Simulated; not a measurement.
**A self-consistent single point of VSe₂ (P-3m1, 3 atoms in the cell) with the unnamed code**

Method: LDA (PW92), default PAW files made with PBE (plane waves; the unnamed code).

The input file:

Unnamed-code input:
```yaml
# VSe2
crystal:
  lattice:
    - [3.409178, 0.000000, 0.000000]
    - [-1.704589, 2.952436, 0.000000]
    - [0.000000, 0.000000, 6.317961]
  atoms:
    - { symbol: V, position_ang: [0.000000, 0.000000, 0.000000], spin: 2.0 }
    - { symbol: Se, position_ang: [1.704591, 0.984144, 4.793627] }
    - { symbol: Se, position_ang: [-0.000002, 1.968292, 1.524334] }
basis:
  ecutwfc: 420.0 eV
kpoints:
  mp_grid: { grid: [11, 11, 5] }
hamiltonian:
  xc: lda
  pseudopotentials: { kind: paw }
magnetization:
  spin_polarized: true
scf:
  occupations: { method: gaussian, width: 0.1 eV }
output:
  forces: true
  eigenvalues: true
  stress: true
```

Log, with long lists cut:

```
WARN the atoms were moved onto the symmetric positions of the space group found under crystal.symmetry.tolerance 1.0e-5 (fractional …
WARN dft: RAYON_NUM_THREADS=1 ignored (pool sized by the plan → 1); use --threads N
Pseudopotentials: kind: paw
Pseudopotential: V, paw, valence charge 13
Pseudopotential: Se, paw, valence charge 16
Crystal: 3 atoms, lattice volume = 63.593 Å³
Basis set: ecut = 420 eV, 1221 PW (Γ)
Bands: 29, of which v1, the nominal top of the filled ones, is band 23 counted from 1 (22 counted from 0)
Symmetry: 12 space group operations
Space group: P-3m1 (ITA 164), of the structure as read, at distance tolerance 4.0e-5 Å
Magnetic group: BNS 164.85 (UNI 1315), of the structure as read, at distance tolerance 4.0e-5 Å
k-points: 68 of 605
PAW frozen core: V, regenerated for the run's functional, and the local potential with it
PAW frozen core: Se, regenerated for the run's functional, and the local potential with it
Initial density: superposition of atomic densities (chi_scale 0.1, normalization cell, long waves kept (reshape's long-wave potential 0.08 eV rms))
Starting moments: Σ|m| = 2 μB on 1 of 3 sites
Initial wavefunctions: pseudopotential atomic-orbital guess
Eigensolver: davidson
Functional: x = slater, c = lda
SCF iter   1: F=—  HF=-13629.643272 eV  |F-HF|=—  |Δ(HF+E_count)|=         —  Δρ=5.24e-2 (↑3.52e-2 ↓5.24e-2)  dr2=4.98e0  dr2_m=8.60e-1  M=0.762 μB ∫|m|=0.935 μB  β_m=0.30  ethr=3.10e-3  ⟨swp⟩=5.7  Hψ=14716  notcnv=0
Mixer restart at iter 1: flushing history
all-band conjugate gradients solve this SCF's bands
preconditioner: auto → Kerker (q_TF=auto, 2.575 Å⁻¹)
spin=Collinear: Kerker preconditioning applied to the charge; magnetization (m = ρ↑ − ρ↓) channel mixes plain (no charge-response kernel on spin).
SCF iter   2: F=—  HF=-13629.627397 eV  |F-HF|=—  |Δ(HF+E_count)|=   1.59e-2  Δρ=3.98e-2 (↑2.58e-2 ↓3.98e-2)  dr2=3.83e0  dr2_m=4.53e-1  M=0.734 μB ∫|m|=0.916 μB  β_m=0.65  ethr=3.10e-3  ⟨swp⟩=2.0  Hψ=5641  notcnv=0  defer=231
SCF iter   3: F=—  HF=-13628.873274 eV  |F-HF|=—  |Δ(HF+E_count)|=   7.54e-1  Δρ=8.73e-3 (↑8.73e-3 ↓6.58e-3)  dr2=3.57e-1  dr2_m=3.19e-3  M=0.527 μB ∫|m|=0.681 μB  β_m=0.71  ethr=3.10e-3  ⟨swp⟩=3.0  Hψ=5936  notcnv=0  defer=233
SCF iter   4: F=—  HF=-13628.959792 eV  |F-HF|=—  |Δ(HF+E_count)|=   8.65e-2  Δρ=5.01e-3 (↑4.45e-3 ↓5.01e-3)  dr2=1.05e-1  dr2_m=4.06e-4  M=0.507 μB ∫|m|=0.643 μB  β_m=0.86  ethr=7.94e-4  ⟨swp⟩=2.1  Hψ=6796  notcnv=0  defer=253
SCF iter   5: F=—  HF=-13628.999010 eV  |F-HF|=—  |Δ(HF+E_count)|=   3.92e-2  Δρ=1.50e-3 (↑1.45e-3 ↓1.50e-3)  dr2=2.16e-2  dr2_m=1.29e-5  M=0.523 μB ∫|m|=0.658 μB  β_m=0.84  ethr=2.32e-4  ⟨swp⟩=2.4  Hψ=6409  notcnv=0  defer=253
SCF iter   6: F=—  HF=-13628.991693 eV  |F-HF|=—  |Δ(HF+E_count)|=   7.32e-3  Δρ=1.35e-3 (↑1.35e-3 ↓8.91e-4)  dr2=1.04e-2  dr2_m=6.31e-5  M=0.530 μB ∫|m|=0.666 μB  β_m=0.92  ethr=4.80e-5  ⟨swp⟩=2.0  Hψ=6790  notcnv=0  defer=253
SCF iter   7: F=—  HF=-13628.991434 eV  |F-HF|=—  |Δ(HF+E_count)|=   2.59e-4  Δρ=1.15e-3 (↑1.15e-3 ↓3.08e-4)  dr2=1.59e-3  dr2_m=1.70e-4  M=0.527 μB ∫|m|=0.663 μB  β_m=0.96  ethr=2.30e-5  ⟨swp⟩=2.0  Hψ=4676  notcnv=0  defer=253
SCF iter   8: F=—  HF=-13628.991406 eV  |F-HF|=—  |Δ(HF+E_count)|=   2.81e-5  Δρ=7.28e-4 (↑6.88e-4 ↓7.28e-4)  dr2=1.59e-3  dr2_m=4.93e-7  M=0.525 μB ∫|m|=0.662 μB  β_m=0.79  ethr=3.54e-6  ⟨swp⟩=2.0  Hψ=7053  notcnv=0  defer=253
SCF iter   9: F=—  HF=-13628.991425 eV  |F-HF|=—  |Δ(HF+E_count)|=   1.93e-5  Δρ=3.04e-4 (↑1.15e-4 ↓3.04e-4)  dr2=1.19e-4  dr2_m=6.95e-6  M=0.529 μB ∫|m|=0.667 μB  β_m=0.89  ethr=3.53e-6  ⟨swp⟩=1.7  Hψ=4185  notcnv=0  defer=253
SCF iter  10: F=—  HF=-13628.991448 eV  |F-HF|=—  |Δ(HF+E_count)|=   2.24e-5  Δρ=9.06e-5 (↑6.93e-5 ↓9.06e-5)  dr2=1.45e-6  dr2_m=3.52e-6  M=0.532 μB ∫|m|=0.671 μB  β_m=0.95  ethr=2.64e-7  ⟨swp⟩=2.0  Hψ=5395  notcnv=0  defer=253
SCF iter  11: F=—  HF=-13628.991449 eV  |F-HF|=—  |Δ(HF+E_count)|=   1.63e-6  Δρ=2.07e-5 (↑1.09e-5 ↓2.07e-5)  dr2=6.89e-7  dr2_m=2.22e-8  M=0.533 μB ∫|m|=0.673 μB  β_m=0.95  ethr=3.23e-9  ⟨swp⟩=2.0  Hψ=5397  notcnv=0  defer=253
SCF iter  12: F=—  HF=-13628.991449 eV  |F-HF|=—  |Δ(HF+E_count)|=   2.51e-8  Δρ=2.28e-6 (↑1.87e-6 ↓2.28e-6)  dr2=7.70e-9  dr2_m=2.49e-10  M=0.533 μB ∫|m|=0.674 μB  β_m=0.97  ethr=1.53e-9  ⟨swp⟩=1.9  Hψ=4584  notcnv=0  defer=253
SCF iter  13: F=-13628.991449 eV  HF=-13628.991449 eV  |F-HF|=1.59e-9  |Δ(HF+E_count)|=  3.17e-10  Δρ=8.25e-7 (↑8.25e-7 ↓5.90e-7)  dr2=2.14e-9  dr2_m=1.34e-11  M=0.533 μB ∫|m|=0.674 μB  ethr=1.71e-11  ⟨swp⟩=7.2  Hψ=15651  notcnv=0
SCF 1 converged in 13 iterations: F = -13628.991449 eV  dr2 = 2.14e-9
SCF converged after 13 iterations
Magnetization: 0.5334 μB (22.7667 up, 22.2333 down)
Absolute magnetization: 0.6713 μB (∫|ρ↑−ρ↓|, with the PAW one-centre terms)
Spin contamination: 0.0119 ħ² per cell (⟨S²⟩ above its minimum at these occupations)
Per-site moments (μB) at R_I (Å): [(0.5031818501778356, 1.026931210844381), (-0.022442676303463017, 1.026931210844381), (-0.022442676303463128, 1.026931210844381)]
Free energy (F): -13628.991449 eV
Harris-Foulkes:  -13628.991449 eV  (|F-HF|=1.59e-9)
Internal energy: -13628.981168 eV  (E = F + TS)
E sigma→0 (E₀):  -13628.986309 eV
Entropy (-TS):   -0.010281 eV (-3.427 meV/atom)
Fermi energy:    9.525546 eV
--- Per-component energies (eV) ---
  E_band       = -972.401495
  E_kinetic    = 572.532973
  E_local      = -6423.608069  (includes V_loc(G=0)·N_el)
  E_nonlocal   = -1218.944191
  E_hartree    = 3115.207682
  E_xc         = -336.175151
  E_vxc        = -361.388912  (∫ρ·V_xc dr)
  E_paw        = -4715.348836  (= ΣΔE_a)
  E_vpaw       = 228.594276  (= ΣTr[D̂ρ^β])
  E_aug_tail   = -0.000881  (compensation charges beyond the density's cutoff)
  E_ewald      = -4627.425569
  E_core_change = 4.780874  (= ΣΔE_core)
  E_smearing   = -0.010281  (= −TS)
  E_closure    = 0.000000  (closes the sum)
  Σ components = -13628.991449   (vs F -13628.991449, Δ=0.00e0)
--- Forces (eV/Å), atoms counted from 1 ---
  atom   1  V     -0.00000000     0.00000000     0.00000000
  atom   2  Se    -0.00000000    -0.00000000     0.18623422
  atom   3  Se    -0.00000000     0.00000000    -0.18623422
  max |Σ_I F_I| component: 4.63e-18 eV/Å
--- Stress (GPa, compression-positive) ---
       -7.942874       0.000000       0.000000
        0.000000      -7.942874       0.000000
       -0.000000       0.000000      -3.675772
  P = ⅓ Tr σ = -6.5205 GPa (-65.205 kbar)
  The stress holds the Pulay correction. Without it, at fixed plane waves, as pw.x and ABINIT print it: P = -6.5593 GPa
--- Band table (eV; the first three rows and the last of 136) ---
  k-point 0 ↑: bands = ["-54.8368", "-38.2319", "-38.2319", "-38.2314", "-38.2314", "-38.2009", "-38.2009", "-38.2005", "-38.2005", "-38.1864", "-38.1859", "-29.0093", "-29.0093", "-28.9274", "-4.8753", "-3.5881", "3.8582", "6.9488", "6.9488", [...]
  k-point 1 ↑: bands = ["-54.8368", "-38.2319", "-38.2319", "-38.2314", "-38.2314", "-38.2009", "-38.2009", "-38.2006", "-38.2006", "-38.1864", "-38.1860", "-29.0093", "-29.0093", "-28.9274", "-4.8141", "-3.6901", "4.1531", "6.9551", "6.9551", [...]
  k-point 2 ↑: bands = ["-54.8368", "-38.2319", "-38.2319", "-38.2314", "-38.2314", "-38.2008", "-38.2008", "-38.2006", "-38.2006", "-38.1863", "-38.1861", "-29.0093", "-29.0093", "-28.9274", "-4.6869", "-3.8808", "4.8269", "6.9654", "6.9654", [...]
  k-point 67 ↓: bands = ["-54.3108", "-38.2377", "-38.2371", "-38.2367", "-38.2365", "-38.2057", "-38.2057", "-38.2053", "-38.2049", "-38.1876", "-38.1876", "-28.5740", "-28.5592", "-28.3769", "-2.9142", "-2.8813", "4.7064", "5.0010", "5.5649", [...]
```

The run converged in 13 iterations.

The starting cell comes from a database of computed structures (which also holds hypothetical and non-ambient phases and stackings), without a prior relaxation at this level. Its lattice was rescaled by up to half a per cent. With one magnetic atom in the cell only a parallel order is possible. With a pressure of about -7 GPa the cell is away from its equilibrium volume at this level. The unnamed code's pressure includes its estimate of the finite-basis (Pulay) stress.
